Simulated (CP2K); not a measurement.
# Relaxation of cell and atoms of CsBr (Pm-3m, 2 atoms in the cell) at several settings

```xyz
2
Lattice="4.2443 0.0000 0.0000 0.0000 4.2443 0.0000 0.0000 0.0000 4.2443" Properties=species:S:1:pos:R:3 pbc="T T T"
Cs     0.0000     0.0000     0.0000
Br     2.1221     2.1221     2.1221
```

Base: PBE, GPW, DZVP-MOLOPT-PBE-GTH basis, GTH-PBE potentials (POTENTIAL_UZH) (CP2K). Its settings: CUTOFF = 500 Ry; REL_CUTOFF = 50 Ry; KPOINTS/SCHEME = MONKHORST-PACK 8 8 8; GAMMA_CENTERED = T; XC_FUNCTIONAL = PBE; Cs/BASIS_SET = DZVP-MOLOPT-PBE-GTH-q9; Cs/POTENTIAL = GTH-PBE-q9; Br/BASIS_SET = DZVP-MOLOPT-PBE-GTH-q7; Br/POTENTIAL = GTH-PBE-q7; METHOD = GPW; EPS_DEFAULT = 1e-10; NGRIDS = 5; SCF_GUESS = ATOMIC; EPS_SCF = 1e-07; MAX_SCF = 100; ADDED_MOS = 4; MIXING/METHOD = BROYDEN_MIXING; MIXING/ALPHA = 0.2; MIXING/NBUFFER = 10. Starting volume 38.23 Å³ per atom.

Each line gives the change from the base single point and the result:

- EXTRAPOLATION: default → USE_GUESS; MAX_FORCE: default → 0.00039; RMS_FORCE: default → 0.00026; EXTERNAL_PRESSURE: default → 0 GPa: pressure 0.00 GPa; final cell a = 4.427 Å, b = 4.427 Å, c = 4.427 Å, α = 90.00°, β = 90.00°, γ = 90.00°; final volume per atom 43.39 Å³; relaxation steps 7; free energy against the base single point -30.1 meV/atom.
- EXTRAPOLATION: default → USE_GUESS; MAX_FORCE: default → 0.00039; RMS_FORCE: default → 0.00026; EXTERNAL_PRESSURE: default → 2 GPa: pressure 2.00 GPa; final cell a = b = c = 4.252 Å, α = β = γ = 90.00°; final volume per atom 38.44 Å³; relaxation steps 5; free energy against the base single point -2.8 meV/atom.
- CUTOFF: 500 Ry → 300 Ry; EXTRAPOLATION: default → USE_GUESS; MAX_FORCE: default → 0.00039; RMS_FORCE: default → 0.00026; EXTERNAL_PRESSURE: default → 0 GPa: pressure 0.00 GPa; final cell a = b = c = 4.4272 Å, α = β = γ = 90.00°; final volume per atom 43.39 Å³; relaxation steps 7; free energy against the base single point -30.1 meV/atom.

The starting cell comes from a database of computed structures (which also holds hypothetical and non-ambient phases and stackings), without a prior relaxation at this level. Its lattice was rescaled by a random factor within 2.5 % of one. Values carry the incompleteness of an atom-centred basis.
